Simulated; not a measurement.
wurtzite AlAs, (10-10) cell, strained to GaAs (AlAs held in this type, which need not be the stable form; held in plane at the lattice of GaAs): strain +0.20 and +0.47 % in plane, -0.18 % along the normal after relaxing.

```
CELL_PARAMETERS angstrom
      4.05029     0.00000     0.00000
      0.00000     6.67414     0.00000
      0.00000     0.00000     6.98699
ATOMIC_POSITIONS crystal
  Al 0.00000 0.00103 0.99982
  As 0.00000 0.37497 0.00061
  Al 0.50000 0.50103 0.16685
  As 0.50000 0.87497 0.16605
  Al 0.50000 0.00103 0.49982
  As 0.50000 0.37497 0.50061
  Al 0.00000 0.50103 0.66685
  As 0.00000 0.87497 0.66605
```

Levels used, each named beside its values: PBE (plane waves to 420 eV, PAW); HSE06 (plane waves to 420 eV, PAW); HSE06 with spin-orbit coupling (plane waves to 420 eV, PAW). Geometries and values that name no level are of the first. Values not marked SOC have no spin–orbit coupling; PBE gaps are too small against experiment. Its k-point mesh 5×3×3, Fermi–Dirac width 0.01 eV. HSE06 ran on meshes of its own (5×3×3, 4×3×3); its edges and gaps are taken over the mesh and over extra points off it, mostly where PBE has its edges.

All levels ran on one geometry.

| level | mesh | gap (eV) | valence edge over the mean potential (eV) | conduction edge (eV) |
|---|---|---|---|---|
| HSE06 | 5×3×3 | 2.32 | 0.72 | 3.03 |
| HSE06+SOC | 4×3×3 | 2.23 | 0.81 | 3.04 |
